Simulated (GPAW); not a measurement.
## Input and output of a self-consistent single point for LiCl (Fm-3m, 2 atoms in the cell) (GPAW)

Level of theory: PBEsol, GPAW PAW datasets PBEsol (made by gpaw-setup) (plane waves; GPAW).

Input as run:

```python
from ase import Atoms
from ase.units import GPa
from gpaw import GPAW

atoms = Atoms(['Li', 'Cl'],
              cell=[[0.000000, 2.577710, 2.577710],
                    [2.577710, 0.000000, 2.577710],
                    [2.577710, 2.577710, 0.000000]],
              positions=[[0.000000, 0.000000, 0.000000],
                         [2.577710, 2.577710, 2.577710]],
              pbc=True)

calc = GPAW(mode={'name': 'pw', 'ecut': 600},
            xc='PBEsol',
            kpts={'size': (8, 8, 8), 'gamma': True},
            occupations={'name': 'fermi-dirac', 'width': 0.05},
            nbands=-4,
            convergence={'bands': -2},
            symmetry={'symmorphic': False, 'tolerance': 0.0005},
            maxiter=150,
            txt='-')

atoms.calc = calc

energy = atoms.get_potential_energy()
print('Energy (eV):', round(energy, 6))
forces = atoms.get_forces()
print('Forces (eV/Ang):')
print(forces.round(5))
stress = atoms.get_stress()
print('Stress (GPa, Voigt):', (stress / GPa).round(4))
```

Log, with long lists cut:

```
Input parameters:
  convergence: {bands: -2}
  kpts: {gamma: True,
         size: (8, 8, 8)}
  maxiter: 150
  mode: {ecut: 600,
         name: pw}
  nbands: -4
  occupations: {name: fermi-dirac,
                width: 0.05}
  symmetry: {symmorphic: False,
             tolerance: 0.0005}
  xc: PBEsol

species:
  Li:
    name: Lithium
    Z: 3.0
    valence: 1
    core: 2
    charge: 0.0
    file: Li.PBEsol.gz

    # Using partial waves for Li as LCAO basis

  Cl:
    name: Chlorine
    Z: 17.0
    valence: 7
    core: 10
    charge: 0.0
    file: Cl.PBEsol.gz

    # Using partial waves for Cl as LCAO basis

Reference energy: -12737.140062  # eV

Spin-paired calculation

Convergence criteria:
 Maximum [total energy] change in last 3 cyles: 0.0005 eV / valence electron
 Maximum integral of absolute [dens]ity change: 0.0001 electrons / valence electron
 Maximum integral of absolute [eigenst]ate change: 4e-08 eV^2 / valence electron
 Maximum number of scf [iter]ations: 150

Symmetries present (total): 48
Symmetries with fractional translations: 0
512 k-points: 8 x 8 x 8 Monkhorst-Pack grid + [1/16,1/16,1/16]
29 k-points in the irreducible part of the Brillouin zone
       k-points in crystal coordinates                weights
   0:     0.00000000    0.00000000    0.00000000          1/512
   1:     0.12500000    0.12500000    0.00000000          6/512
   2:     0.12500000    0.12500000    0.12500000          8/512
   [... 7 lines left out ...]
          ...
  28:     0.50000000    0.50000000    0.50000000          4/512

Wave functions: Plane wave expansion
  Cutoff energy: 600.000 eV
  Number of coefficients (min, max): 1118, 1162
  Pulay-stress correction: 0.000000 eV/Ang^3 (de/decut=0.000000)

Occupation numbers: Fermi-Dirac:
  width: 0.0500  # eV

Eigensolver

Densities:
  Coarse grid: 21*21*21 grid
  Fine grid: 42*42*42 grid
  Total Charge: 0.000000

Density mixing:
  Method: separate
  Backend: pulay
  Linear mixing parameter: 0.05
  old densities: 5
  Damping of long wavelength oscillations: 50

Hamiltonian:
  XC and Coulomb potentials evaluated on a 42*42*42 grid
  External potential:
    NoExternalPotential

XC parameters: PBEsol with 2 nearest neighbor stencil

Number of atoms: 2
Number of atomic orbitals: 8
Number of bands in calculation: 8
Number of valence electrons: 8
Bands to converge: 6

Density initialized from atomic densities
  8 bands from LCAO basis set

Atomic positions and initial magnetic moments

Positions:
   0 Li     0.000000    0.000000    0.000000    ( 0.0000,  0.0000,  0.0000)
   1 Cl     2.577710    2.577710    2.577710    ( 0.0000,  0.0000,  0.0000)

Unit cell:
           periodic     x           y           z      points  spacing
  1. axis:    yes    0.000000    2.577710    2.577710    21     0.1417
  2. axis:    yes    2.577710    0.000000    2.577710    21     0.1417
  3. axis:    yes    2.577710    2.577710    0.000000    21     0.1417

  Lengths:   3.645432   3.645432   3.645432
  Angles:   60.000000  60.000000  60.000000

Effective grid spacing dv^(1/3) = 0.1547

     iter     time        total  log10-change:
                         energy   eigst   dens
iter:   1 --:--:--    -7.598217   +0.98
iter:   2 --:--:--    -7.599313   +0.16  -1.33
iter:   3 --:--:--    -7.600081c  -0.72  -1.35
iter:   4 --:--:--    -7.603742   -1.44  -1.71
iter:   5 --:--:--    -7.604340   -1.88  -1.89
iter:   6 --:--:--    -7.604272c  -2.37  -2.75
iter:   7 --:--:--    -7.604327c  -2.79  -3.15
iter:   8 --:--:--    -7.604269c  -3.16  -2.80
iter:   9 --:--:--    -7.604269c  -3.55  -4.20c
iter:  10 --:--:--    -7.604269c  -3.91  -4.26c
iter:  11 --:--:--    -7.604269c  -4.28  -4.56c
iter:  12 --:--:--    -7.604269c  -4.64  -4.44c
iter:  13 --:--:--    -7.604269c  -4.98  -4.60c
iter:  14 --:--:--    -7.604269c  -5.30  -4.43c
iter:  15 --:--:--    -7.604269c  -5.71  -4.76c
iter:  16 --:--:--    -7.604269c  -6.02  -4.82c
iter:  17 --:--:--    -7.604269c  -6.41  -5.10c
iter:  18 --:--:--    -7.604269c  -6.72  -5.22c
iter:  19 --:--:--    -7.604269c  -7.04  -5.28c
iter:  20 --:--:--    -7.604269c  -7.48c -5.30c

Converged after 20 iterations.

Dipole moment: (0.000000, 0.000000, 0.000000) |e|*Ang

Energy contributions relative to reference atoms: (reference = -12737.140062)

Kinetic:         +6.717799
Potential:       -7.368497
External:        +0.000000
XC:              -6.996102
Entropy (-ST):   -0.000000
Local:           +0.042530
SIC:             +0.000000
--------------------------
Free energy:     -7.604269
Extrapolated:    -7.604269

Showing only first 2 kpts
 Kpt  Band  Eigenvalues  Occupancy
  0     2      0.58404    2.00000
  0     3      0.58404    2.00000
  0     4      6.62669    0.00000
  0     5     14.94159    0.00000

  1     2      0.40301    2.00000
  1     3      0.40301    2.00000
  1     4      7.34292    0.00000
  1     5     11.86977    0.00000

Fermi level: 3.35123

Gap: 6.043 eV
Transition (v -> c):
  (s=0, k=0, n=3, [0.00, 0.00, 0.00]) -> (s=0, k=0, n=4, [0.00, 0.00, 0.00])
No difference between direct/indirect transitions
Energy (eV): -7.604269

Forces in eV/Ang:
  0 Li   -0.00000    0.00000    0.00000
  1 Cl    0.00000   -0.00000   -0.00000

Stress tensor:
     0.010543     0.000000     0.000000
     0.000000     0.010543     0.000000
     0.000000     0.000000     0.010543
Stress (GPa, Voigt): [1.6892 1.6892 1.6892 0.     0.     0.    ]
```

The run converged in 20 iterations. GPAW prints stress with tension positive.

The starting cell has typed, rounded lattice constants, without a prior relaxation at this level. Its lattice was rescaled by up to half a per cent.
